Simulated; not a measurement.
The structure below was relaxed with PBE/PAW, without spin-orbit coupling.

```
CELL_PARAMETERS angstrom
      3.00635     0.00000     0.00000
     -1.50318     2.60358     0.00000
      0.00000     0.00000    19.33117
ATOMIC_POSITIONS crystal
  Ti 0.33333 0.66667 0.17624
  Ti 0.33333 0.66667 0.44232
  Zr 0.33333 0.66667 0.69080
  Ti 0.33333 0.66667 0.94003
  Ti 0.66667 0.33333 0.05997
  Zr 0.66667 0.33333 0.30920
  Ti 0.66667 0.33333 0.55768
  Ti 0.66667 0.33333 0.82376
```

Find the space group and the Wyckoff positions.

Space group P-3m1 (No. 164); a = b = 3.006 Å, c = 19.331 Å, α = β = 90.00°, γ = 120.00°

```csv
atom,site,symmetry,x,y,z
Ti,2d,3m.,0.3333,0.6667,0.1762
Ti,2d,3m.,0.3333,0.6667,0.4423
Zr,2d,3m.,0.6667,0.3333,0.3092
Ti,2d,3m.,0.6667,0.3333,0.0600
```

Describe the coordination.

The crystal has 8 atoms in its conventional cell. Conventional cell: a = b = 3.006 Å, c = 19.331 Å, α = β = 90.00°, γ = 120.00°. Ti1 is surrounded by 3 Ti at 2.840 Å and 6 Ti at 3.006 Å and 3 Zr at 3.101 Å (anticuboctahedral). Ti2 is coordinated by 3 Ti at 2.826 Å and 6 Ti at 3.006 Å and 3 Zr at 3.104 Å (anticuboctahedral). Zr is coordinated by 6 Zr at 3.006 Å and 6 Ti at 3.101–3.104 Å (anticuboctahedral). Ti3 has 12 Ti at 2.840–3.006 Å (anticuboctahedral). (Neighbours: up to the widest gap in distance over summed covalent radii, below 1.35, at either atom.)

Each cell is one ordered arrangement of few atoms, which overstates ordering effects compared with a random alloy. Stability against distortions was not tested. All final runs are without spin polarisation. The cell was made from Ti by this change: x(Zr) = 0.25, 8 atoms, P-3m1.
